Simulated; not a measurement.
Start from BiOF (space group P4/nmm, No. 129; a = 3.737 Å, c = 6.163 Å).

It is then changed as follows: a hydrostatic pressure of 3 GPa.

Levels (PAW): PBEsol (420 eV, no spin-orbit coupling); PBEsol+SOC (420 eV, noncollinear with spin-orbit coupling).

The geometry is relaxed with PBEsol.

* **PBEsol lowest conduction level above the VBM at special points**: Z 3.26 eV; Γ 3.88 eV; R 4.04 eV; X 4.28 eV
* **PBEsol electron mass**: 0.86 mₑ along k, 0.41 mₑ across (at Z)
* **PBEsol pressure**: 3.00 GPa

**Question.** What does PBEsol+SOC give at this geometry for the lowest conduction level above the VBM at special points, electron mass and pressure?

**Answer.** The lowest conduction level above the VBM at special points goes from Z 3.26 eV; Γ 3.88 eV; R 4.04 eV; X 4.28 eV to Z 2.83 eV; Γ 3.56 eV; R 3.67 eV; X 3.86 eV; the electron mass becomes 0.90 mₑ along k, 0.52 mₑ across (at Z) (PBEsol: 0.86 mₑ along k, 0.41 mₑ across (at Z)); the pressure increases by 0.326 GPa (3.00 GPa → 3.32 GPa).

Single points use the geometry relaxed with PBEsol. The spin-orbit shifts are approximate. Spin-orbit coupling, missing from the scalar runs, can matter with Bi. The levels and masses belong to the bands next to the band gap. Load acts through the strain it causes; cell and atoms are relaxed under it. Masses are band curvatures over ±0.01 Å⁻¹ around the edge. Along k means along the line from Γ to the band edge. Whether these cells are dynamically stable was not tested.
